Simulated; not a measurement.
Starting geometry of a relaxation of a model of amorphous Ga24O37Sr, as a machine-learned potential (CHGNet) left it. It is a model cell: composition and starting density were chosen by hand, and all elements were melted together.

```
Ga24SrO37
1.0
    9.20587     0.00000     0.00000
    0.00000     9.20587     0.00000
    0.00000     0.00000     9.20587
Ga O Sr
24 37 1
Cartesian
  1.40578   5.92407   8.71178
  4.43384   1.70939   7.65959
  1.02415   6.49795   5.67756
  4.12628   3.41678   3.55000
  2.35537   0.26677   5.62073
  9.10165   2.47681   6.95082
  1.78500   0.83591   2.30760
  6.70887   3.12016   5.50970
  5.83445   6.48958   1.42708
  9.19536   2.37169   0.76676
  6.74901   3.21611   2.20436
  6.63753   0.38858   0.35506
  1.57685   5.44870   2.75557
  2.87866   4.09313   6.55502
  0.10756   8.52852   7.85890
  3.12190   3.56426   0.69230
  8.01827   4.96508   8.17886
  8.56251   7.99766   2.34902
  3.31615   8.61768   9.12749
  5.96992   7.23004   7.88959
  3.50019   7.83622   3.37010
  0.64412   2.92289   4.19548
  5.26292   5.90952   4.94583
  7.99368   5.66781   3.65271
  0.31845   5.04776   4.57803
  0.88566   8.36559   6.08751
  7.22304   2.11319   0.74719
  7.99187   7.52995   4.06425
  7.29477   8.62517   8.03175
  5.58248   1.83073   6.29990
  4.63249   3.51495   1.75706
  2.28097   5.76629   6.97112
  3.05285   8.79015   1.84686
  5.87248   2.53504   3.76416
  1.55300   7.83041   8.91869
  6.58172   5.80168   8.89730
  4.89011   6.62402   3.19720
  1.91935   2.16810   0.99508
  8.34578   2.09736   5.20565
  3.88270   9.05750   4.65763
  1.50154   2.96597   6.08231
  7.54486   3.51164   7.20487
  6.78751   8.18663   1.60388
  4.59457   7.22050   0.01147
  6.81029   5.09716   2.26881
  9.03152   6.41374   7.49608
  0.30412   4.08928   8.89853
  4.16246   4.38486   5.19187
  4.84160   0.74936   9.19233
  6.81546   4.93833   5.00036
  2.26487   3.75753   3.30374
  0.08120   0.34148   1.75159
  3.02637   0.48209   7.39388
  8.76495   3.12599   2.56059
  0.08574   1.21991   8.25612
  0.05986   6.28471   2.00717
  3.69305   3.38828   8.09139
  5.47097   7.24803   6.16059
  2.14350   6.76239   4.01846
  1.61375   1.22364   4.09887
  2.43415   5.29362   0.97262
  6.36694   0.02584   4.88362
```

Level of theory: PBE, scalar-relativistic without spin-orbit coupling (plane waves to 420 eV, PAW). Sampling: the zone centre alone; Fermi-Dirac width 0.02 eV; no spin polarisation. The cell may change its volume and shape.

Neighbours within Ga-Ga 2.68 Å, Ga-O 2.38 Å, Ga-Sr 3.43 Å, O-O 1.58 Å, O-Sr 3.13 Å, Sr-Sr 4.18 Å count as bonded. Two cations that share two anions don't count as bonded, nor two that share one unless they lie closer than Ga-Ga 2.61 Å, Ga-Sr 3.34 Å, Sr-Sr 4.07 Å.

Q: What does the relaxation do?

A: The energy falls by 5 meV/atom in 12 steps, and the largest force component goes from 0.36 to 0.013 eV/Å. Self-consistency was reached. The volume changes by +0.2 %, to 781.8 Å³ (the energy change holds a step of up to some meV/atom where a fresh plane-wave basis is taken at the new cell). Stress components of up to 0.0 GPa stay. Mean coordination at one set of cut-offs (metal atoms count anions alone where O, N, F or Cl are present): Ga 4.54 to 4.54, O 3.11 to 3.14, Sr 6.00 to 7.00.

Q: Which 12 atoms move most, and how (Å, apart from the cell's own change and a common shift)?

A: 
```tsv
atom	dx	dy	dz
O43	0.08	-0.04	-0.16
O52	0.02	0.09	0.16
O29	-0.06	0.01	-0.17
O60	0.17	0.07	0.03
O36	-0.11	-0.08	-0.07
O28	-0.12	-0.06	-0.06
Ga12	-0.02	0.02	-0.14
Sr62	0.08	0.02	0.08
Ga1	-0.08	0.01	0.08
O58	-0.05	-0.05	-0.07
Ga2	-0.03	0.08	0.06
O47	-0.05	0.02	0.09
```
